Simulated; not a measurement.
# Effect of biaxial strain −0.62 %, plane normal [001], relaxed out of plane on BeSe

Start from BeSe in the zinc blende structure (space group F-43m, No. 216; a = 5.178 Å). Axes: x, y, z lie along the cube axes.

The change: compressive biaxial strain of 0.62 % in the plane normal to [001], as in epitaxy on a mismatched substrate; the out-of-plane cell vector and the atoms relax.

Level of theory: PBE (PAW; 420 eV plane waves; spin-orbit coupling left out). k-mesh 11×11×11 (Γ-centred); smearing 0.05 eV (Fermi–Dirac).

```tsv
quantity	base	changed	shift
volume per atom	17.35 Å³	17.22 Å³	-0.13 Å³
energy relative to the base (free energy F)	0 meV/atom	+0.6 meV/atom	+0.6 meV/atom
pressure (mean of the normal stresses, compression positive)	0.00 GPa	0.59 GPa	+0.59 GPa
band gap	2.67 eV	2.61 eV	-0.06 eV
gap character	–	indirect, Γ → X	–
smallest direct gap	4.22 eV	4.26 eV	+0.04 eV
electron mass	0.90 mₑ along k, 0.27 mₑ across (at X)	0.91 mₑ along k, 0.27 mₑ across (at X)	–
valence-band top at Γ (three highest levels, from the VBM)	0.00, 0.00, 0.00 eV	0.00, 0.00, -0.06 eV	–
valley order (the lowest conduction-band minima on the path, energy above the VBM, named in the base's zone)	X along ⟨100⟩ 2.67 eV	X along [010] 2.61 eV; X along [001] 2.69 eV	–
out-of-plane strain	–	+0.47 %	–
mean in-plane stress (compression positive)	–	+0.9 GPa	–
```

Final structure (turned so that z lies along the plane normal):

```
CELL_PARAMETERS angstrom
      3.63854     0.00000     0.00000
      0.00000     3.63854     0.00000
      1.81927    -1.81927     2.60114
ATOMIC_POSITIONS crystal
  Se 0.25000 0.25000 0.50000
  Be 0.00000 0.00000 0.00000
```

Masses are band curvatures over ±0.01 Å⁻¹ around the edge. Along k means along the line from Γ to the band edge. Whether these cells are dynamically stable was not tested. k-point labels follow each cell's own Brillouin zone.
